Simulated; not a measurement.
Structures of equal composition on the (100) surface of rock-salt TiC: a layer of Mo, one atom over each C; a layer of Mo, one atom over each Ti. The slabs share one bottom face, and each structure is named by its start. These are constructed structures in small cells; real faces may alloy, dewet or reconstruct in larger ones, and not all known structures of the face are among them. Slabs of about 13 Å, Fermi-Dirac smearing of 0.1 eV. Bottom of the slabs: a bare face, its two planes held. Relaxed from the named starts with such symmetry as they have, on meshes of like density; energies extrapolated to zero smearing; spin only where a row says so; no spin-orbit coupling, no U. Brackets mark spin-polarised runs, whose order is one that fits the cell.

Level of theory: PBE (plane waves to 420 eV, PAW).

### Question
Rank these by energy per 1x1 cell (lowest first), as PBE gives it.

### Answer
a layer of Mo, one atom over each C (0.000 eV), a layer of Mo, one atom over each Ti (1.708 eV ; on relaxing, the top layer's C atoms left their Ti neighbours and rose by 2.7 Å into the plane of the Mo)
